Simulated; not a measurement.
This concerns the energy of configuration A over configuration B. The value is E(A) − E(B).

Cell A: a slab of Al (fcc, Fm-3m) cut along (111), 92 atoms, hexagonal cell of 11.26 Å (109.9 Å²), symmetry P3m1, 12.7 Å thick under 17 Å of vacuum, in-plane vectors held at the crystal's; planes from bottom to top: Al16 × 5 | C6H6, its two faces unlike (dipole correction applied); added, foreign or displaced atoms, above the top plane: C6H6 with no bond to the solid, its nearest contact C···Al 3.49 Å; spin state with PBE: run without spin, k-point mesh 4×4×1.
```xyz
92
Lattice="11.2640 0.0000 0.0000 5.6320 9.7549 0.0000 0.0000 0.0000 30.1136" Properties=species:S:1:pos:R:3 pbc="T T T"
Al    11.2647     1.6254     8.1199
Al     2.8153     1.6254     8.1199
Al     5.6316     1.6248     8.1227
Al     8.4484     1.6248     8.1227
Al    12.6720     4.0646     8.1185
Al     4.2230     4.0647     8.1227
Al     7.0400     4.0645     8.1240
Al     9.8571     4.0647     8.1227
Al    14.0794     6.5036     8.1210
Al     5.6313     6.5041     8.1227
Al     8.4487     6.5041     8.1227
Al    11.2646     6.5036     8.1210
Al    15.4879     8.9420     8.1185
Al     7.0400     8.9428     8.1199
Al     9.8561     8.9420     8.1185
Al    12.6720     8.9413     8.1210
Al    -0.0001    -0.0001    10.4726
Al     2.8161    -0.0001    10.4726
Al     5.6310    -0.0014    10.4754
Al     8.4490    -0.0014    10.4754
Al     1.4080     2.4389    10.4726
Al     4.2226     2.4379    10.4762
Al     7.0400     2.4371    10.4765
Al     9.8575     2.4379    10.4762
Al     2.8143     4.8773    10.4754
Al     5.6306     4.8783    10.4765
Al     8.4494     4.8783    10.4765
Al    11.2657     4.8773    10.4754
Al     4.2232     7.3177    10.4754
Al     7.0400     7.3179    10.4762
Al     9.8568     7.3177    10.4754
Al    12.6720     7.3162    10.4750
Al     1.4080     0.8129    12.7865
Al     4.2230     0.8111    12.7909
Al     7.0400     0.8100    12.7889
Al     9.8570     0.8111    12.7909
Al     2.8140     3.2516    12.7909
Al     5.6302     3.2506    12.7856
Al     8.4498     3.2506    12.7856
Al    11.2661     3.2516    12.7909
Al     4.2215     5.6918    12.7889
Al     7.0400     5.6924    12.7856
Al     9.8585     5.6918    12.7889
Al    12.6720     5.6912    12.7924
Al     5.6310     8.1309    12.7909
Al     8.4490     8.1309    12.7909
Al    11.2647     8.1287    12.7924
Al    14.0793     8.1287    12.7924
Al    11.2645     1.6255    15.1066
Al     2.8155     1.6255    15.1066
Al     5.6330     1.6242    15.0978
Al     8.4470     1.6242    15.0978
Al    12.6720     4.0649    15.1098
Al     4.2232     4.0662    15.0978
Al     7.0400     4.0645    15.0896
Al     9.8569     4.0662    15.0978
Al    14.0802     6.5032    15.1113
Al     5.6301     6.5032    15.0978
Al     8.4499     6.5032    15.0978
Al    11.2638     6.5032    15.1113
Al    15.4877     8.9418    15.1098
Al     7.0400     8.9426    15.1066
Al     9.8563     8.9418    15.1098
Al    12.6720     8.9423    15.1113
Al    -0.0005    -0.0003    17.4632
Al     2.8165    -0.0003    17.4632
Al     5.6328     0.0034    17.4643
Al     8.4473     0.0034    17.4643
Al     1.4080     2.4393    17.4632
Al     4.2250     2.4393    17.4437
Al     7.0400     2.4421    17.4488
Al     9.8550     2.4393    17.4437
Al     2.8193     4.8764    17.4643
Al     5.6349     4.8758    17.4488
Al     8.4451     4.8758    17.4488
Al    11.2607     4.8764    17.4643
Al     4.2266     7.3138    17.4643
Al     7.0400     7.3150    17.4437
Al     9.8534     7.3138    17.4643
Al    12.6720     7.3162    17.4656
C      6.3405     5.2749    20.8455
C      7.7395     5.2749    20.8455
C      8.4380     4.0651    20.8455
C      7.7385     2.8536    20.8455
C      6.3415     2.8536    20.8455
C      5.6421     4.0651    20.8455
H      5.7957     6.2190    20.8366
H      8.2843     6.2190    20.8366
H      9.5280     4.0649    20.8366
H      8.2837     1.9097    20.8366
H      5.7963     1.9097    20.8366
H      4.5520     4.0649    20.8366
```

Cell B: a slab of Al (fcc, Fm-3m) cut along (111), 92 atoms, hexagonal cell of 11.26 Å (109.9 Å²), symmetry P3m1, 13.6 Å thick under 19 Å of vacuum, in-plane vectors held at the crystal's; planes from bottom to top: Al16 × 5 | C6H6; added, foreign or displaced atoms, above the top plane: C6H6 with no bond to the solid, its nearest contact C···Al 4.29 Å; spin state with PBE: run without spin, k-point mesh 4×4×1.
```yaml
crystal:
  lattice:
    - [11.26401, 0.00000, 0.00000]
    - [5.63201, 9.75492, 0.00000]
    - [0.00000, 0.00000, 32.08024]
  atoms:
    - { symbol: Al, position: [0.91667, 0.16667, 0.25760] }
    - { symbol: Al, position: [0.16667, 0.16667, 0.25760] }
    - { symbol: Al, position: [0.41667, 0.16667, 0.25760] }
    - { symbol: Al, position: [0.66666, 0.16667, 0.25760] }
    - { symbol: Al, position: [0.91666, 0.41667, 0.25759] }
    - { symbol: Al, position: [0.16667, 0.41667, 0.25760] }
    - { symbol: Al, position: [0.41667, 0.41667, 0.25761] }
    - { symbol: Al, position: [0.66666, 0.41667, 0.25760] }
    - { symbol: Al, position: [0.91667, 0.66667, 0.25759] }
    - { symbol: Al, position: [0.16667, 0.66666, 0.25760] }
    - { symbol: Al, position: [0.41667, 0.66666, 0.25760] }
    - { symbol: Al, position: [0.66667, 0.66667, 0.25759] }
    - { symbol: Al, position: [0.91666, 0.91666, 0.25759] }
    - { symbol: Al, position: [0.16667, 0.91667, 0.25760] }
    - { symbol: Al, position: [0.41667, 0.91666, 0.25759] }
    - { symbol: Al, position: [0.66667, 0.91667, 0.25759] }
    - { symbol: Al, position: [0.99999, 0.99999, 0.33095] }
    - { symbol: Al, position: [0.25002, 0.99999, 0.33095] }
    - { symbol: Al, position: [0.50000, 0.00001, 0.33094] }
    - { symbol: Al, position: [0.74999, 0.00001, 0.33094] }
    - { symbol: Al, position: [0.99999, 0.25002, 0.33095] }
    - { symbol: Al, position: [0.25002, 0.25002, 0.33096] }
    - { symbol: Al, position: [0.49999, 0.25001, 0.33097] }
    - { symbol: Al, position: [0.74997, 0.25002, 0.33096] }
    - { symbol: Al, position: [0.00001, 0.50000, 0.33094] }
    - { symbol: Al, position: [0.25001, 0.49999, 0.33097] }
    - { symbol: Al, position: [0.49999, 0.49999, 0.33097] }
    - { symbol: Al, position: [0.74999, 0.50000, 0.33094] }
    - { symbol: Al, position: [0.00001, 0.74999, 0.33094] }
    - { symbol: Al, position: [0.25002, 0.74997, 0.33096] }
    - { symbol: Al, position: [0.50000, 0.74999, 0.33094] }
    - { symbol: Al, position: [0.75000, 0.75000, 0.33093] }
    - { symbol: Al, position: [0.08333, 0.08333, 0.40316] }
    - { symbol: Al, position: [0.33337, 0.08336, 0.40318] }
    - { symbol: Al, position: [0.58331, 0.08338, 0.40319] }
    - { symbol: Al, position: [0.83328, 0.08336, 0.40318] }
    - { symbol: Al, position: [0.08336, 0.33337, 0.40318] }
    - { symbol: Al, position: [0.33336, 0.33336, 0.40323] }
    - { symbol: Al, position: [0.58328, 0.33336, 0.40323] }
    - { symbol: Al, position: [0.83328, 0.33337, 0.40318] }
    - { symbol: Al, position: [0.08338, 0.58331, 0.40319] }
    - { symbol: Al, position: [0.33336, 0.58328, 0.40323] }
    - { symbol: Al, position: [0.58331, 0.58331, 0.40319] }
    - { symbol: Al, position: [0.83333, 0.58333, 0.40315] }
    - { symbol: Al, position: [0.08336, 0.83328, 0.40318] }
    - { symbol: Al, position: [0.33337, 0.83328, 0.40318] }
    - { symbol: Al, position: [0.58333, 0.83333, 0.40315] }
    - { symbol: Al, position: [0.83333, 0.83333, 0.40315] }
    - { symbol: Al, position: [0.91657, 0.16672, 0.47540] }
    - { symbol: Al, position: [0.16672, 0.16672, 0.47540] }
    - { symbol: Al, position: [0.41671, 0.16678, 0.47551] }
    - { symbol: Al, position: [0.66651, 0.16678, 0.47551] }
    - { symbol: Al, position: [0.91665, 0.41669, 0.47540] }
    - { symbol: Al, position: [0.16678, 0.41671, 0.47551] }
    - { symbol: Al, position: [0.41667, 0.41667, 0.47563] }
    - { symbol: Al, position: [0.66651, 0.41671, 0.47551] }
    - { symbol: Al, position: [0.91672, 0.66664, 0.47540] }
    - { symbol: Al, position: [0.16678, 0.66651, 0.47551] }
    - { symbol: Al, position: [0.41671, 0.66651, 0.47551] }
    - { symbol: Al, position: [0.66664, 0.66664, 0.47540] }
    - { symbol: Al, position: [0.91665, 0.91665, 0.47540] }
    - { symbol: Al, position: [0.16672, 0.91657, 0.47540] }
    - { symbol: Al, position: [0.41669, 0.91665, 0.47540] }
    - { symbol: Al, position: [0.66664, 0.91672, 0.47540] }
    - { symbol: Al, position: [0.99999, 0.99999, 0.54872] }
    - { symbol: Al, position: [0.25002, 0.99999, 0.54872] }
    - { symbol: Al, position: [0.49999, 0.00007, 0.54880] }
    - { symbol: Al, position: [0.74994, 0.00007, 0.54880] }
    - { symbol: Al, position: [0.99999, 0.25002, 0.54872] }
    - { symbol: Al, position: [0.25006, 0.25006, 0.54891] }
    - { symbol: Al, position: [0.49994, 0.25012, 0.54928] }
    - { symbol: Al, position: [0.74987, 0.25006, 0.54891] }
    - { symbol: Al, position: [0.00007, 0.49999, 0.54880] }
    - { symbol: Al, position: [0.25012, 0.49994, 0.54928] }
    - { symbol: Al, position: [0.49994, 0.49994, 0.54928] }
    - { symbol: Al, position: [0.74994, 0.49999, 0.54880] }
    - { symbol: Al, position: [0.00007, 0.74994, 0.54880] }
    - { symbol: Al, position: [0.25006, 0.74987, 0.54891] }
    - { symbol: Al, position: [0.49999, 0.74994, 0.54880] }
    - { symbol: Al, position: [0.75000, 0.75000, 0.54870] }
    - { symbol: C, position: [0.29269, 0.54064, 0.68056] }
    - { symbol: C, position: [0.41667, 0.54064, 0.68056] }
    - { symbol: C, position: [0.54064, 0.41667, 0.68056] }
    - { symbol: C, position: [0.54064, 0.29269, 0.68056] }
    - { symbol: C, position: [0.41667, 0.29269, 0.68056] }
    - { symbol: C, position: [0.29269, 0.41667, 0.68056] }
    - { symbol: H, position: [0.19595, 0.63738, 0.68073] }
    - { symbol: H, position: [0.41667, 0.63738, 0.68073] }
    - { symbol: H, position: [0.63738, 0.41667, 0.68073] }
    - { symbol: H, position: [0.63738, 0.19595, 0.68073] }
    - { symbol: H, position: [0.41667, 0.19595, 0.68073] }
    - { symbol: H, position: [0.19595, 0.41667, 0.68073] }
```

Plane-wave PAW calculations with the program, its PAW set soft_1, cutoff 420 eV, 500 eV for r2SCAN. The structures come from relaxations with PBE+D3(BJ), within the held lattices, that stopped once the force on each atom was small; other levels are single points on them. Neutral cells; Fermi-Dirac smearing of at most 0.10 eV in the solids, energies taken to zero width. The lattices are those relaxed with PBE+D3(BJ), so at other levels the solids can be strained, which adds to the spread. Larger cells are relaxed from a start prepared with the learned potential CHGNet, on a coarser mesh till forces fall under 0.03 eV/Å, which some starts already meet. A dispersion term (D3(BJ), or D4 for r2SCAN) was computed beside these levels and is taken off wherever the name lacks it. Static lattices, no vibrational contributions. In both cells the benzene lies flat over the same hollow site in the same orientation, so they differ mainly in its height. The value compares two heights, not two adsorption minima. No correction for cell size. Cell A has symmetry P3m1 and got no random move, so less symmetric positions, which may lie lower, weren't tried. Cell B has symmetry P3m1 and got no random move, so less symmetric positions, which may lie lower, weren't tried.

Task: What value does PBE+D3(BJ) give?

Result: -0.17 eV for A less B, so A lies lower. Cell B isn't a separate minimum: far from the surface the pull on the molecule is weak and shared among its atoms, so the relaxation stopped before the molecule had come down.

Task: How does the value move with the functional?

Result: 
| Level | value (eV) | less PBE+D3(BJ) |
|---|---|---|
| PBE | 0.11 | 0.28 |
| r2SCAN | 0.01 | 0.18 |
| r2SCAN+D4 | -0.09 | 0.08 |

The levels span 0.28 eV, from PBE+D3(BJ) (-0.17) to PBE (0.11). They disagree on the sign.
